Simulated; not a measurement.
## ZnS: tensor shear ε_xy = −1.38 %

The parent structure is ZnS in the zinc blende structure (space group F-43m, No. 216; a = 5.357 Å). Axes: x, y, z lie along the cube axes.

It is then changed as follows: a pure shear with ε_xy = ε_yx = -0.0138, atoms relaxed at fixed cell.

Computed with Kohn–Sham DFT with the PBEsol functional, run with PAW and 420 eV plane waves, no SOC. Γ-centred 11×11×11 mesh, Fermi–Dirac width 0.05 eV.

The volume per atom stays 19.21 Å³ and the space group becomes Imm2 (No. 44) (base: F-43m (No. 216)). The shortest interatomic distance falls by 0.0053 Å, from 2.320 Å to 2.314 Å and the energy grows by 2.2 meV/atom. The pressure (mean of the normal stresses, compression positive) hardly moves (-0.1 kbar against 0.0 kbar) and the band gap decreases by 0.09 eV to 2.00 eV. The gap character is still direct at Γ and the valence-band top at Γ (three highest levels, from the VBM) goes from 0.00, 0.00, 0.00 eV to 0.00, -0.08, -0.15 eV. The valley order (the lowest conduction-band minima on the path, energy above the VBM, named in the base's zone) becomes Γ 2.00 eV; X along [001] 3.03 eV; L along [111] 3.05 eV; X along [100] 3.09 eV (base: Γ 2.09 eV; X along ⟨100⟩ 3.17 eV; L along ⟨111⟩ 3.24 eV) and the largest internal atomic displacement amounts to 0.014 Å. The stress (xx, yy, zz, yz, xz, xy; compression positive) amounts to (0.00, 0.00, -0.02, 0.00, 0.00, 1.34) GPa.

Cost of the whole job for the changed cell (relaxation, final SCF and bands): roughly 40 core-seconds.

The cells carry an imposed strain or load. No phonon test of stability was made. Labels are those of the standard path for the cell's own space group.
